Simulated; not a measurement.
**Response to strain in Ge2Sb2Te5**

Start from Ge2Sb2Te5 (Kooi stacking, space group P-3m1, No. 164; a = 4.2936 Å, c = 17.6359 Å). Axes: x lies along a and z along c of the hexagonal cell.

Strains are applied to the cell and any free atomic positions relax; under biaxial strain the out-of-plane vector relaxes too.

Levels (PAW, earlier PAW set): PBE (420 eV, spin-orbit coupling left out); PBEsol (420 eV, spin-orbit coupling left out).

The base cell above is that of PBE; each level relaxes its own structures. Neither level has a dispersion correction, though the blocks of this layered crystal meet at a van der Waals gap, so the response along c is uncertain.

Notes on the quantities. pressure: mean of the normal stresses, compression positive.

| case | pressure, PBE | pressure, PBEsol |
|---|---|---|
| biaxial strain −1.51 %, plane normal [001], relaxed out of plane | 0.8 GPa | 0.9 GPa |
| biaxial strain −0.89 %, plane normal [001], relaxed out of plane | 0.46 GPa | 0.51 GPa |
| biaxial strain +2.15 %, plane normal [001], relaxed out of plane | -1.01 GPa | -1.12 GPa |
| isotropic strain +0.62 % | -0.43 GPa | -0.72 GPa |
| isotropic strain +1.42 % | -0.87 GPa | -1.46 GPa |
| uniaxial strain ε_xx = −0.59 % | 0.19 GPa | 0.27 GPa |

The two levels differ by at most about 0.6 GPa. They put the cases in the same order but for the two lowest pressures: with PBE the biaxial strain of +2.15 % gives the most negative one, with PBEsol the isotropic strain of +1.42 %.

A case with no gap was solved on a k-mesh chosen for an insulator, which is coarse for it. Whether these cells are dynamically stable was not tested. All final runs are without spin polarisation.
